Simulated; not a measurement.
Cu on the Zn site + Zn on the Cu site (Cu_Zn+Zn_Cu) in kesterite Cu2ZnSnS4 (start: the Zn site; Cu(2) 3.87 Å away; 64-site cell, 2×2×2 shifted sampling), charge 0. These are PBE, PAW (plane waves to 420 eV) values and carry that method's errors.

total energy of the defect cell: -209644.1873 eV
total energy of the perfect cell: -209644.3867 eV

The swap leaves the number of atoms of each element unchanged, so the formation energy doesn't depend on the chemical potentials: E_f = E(defect) − E(perfect) − Σ n μ = 0.199 − (0.000) = 0.20 eV.
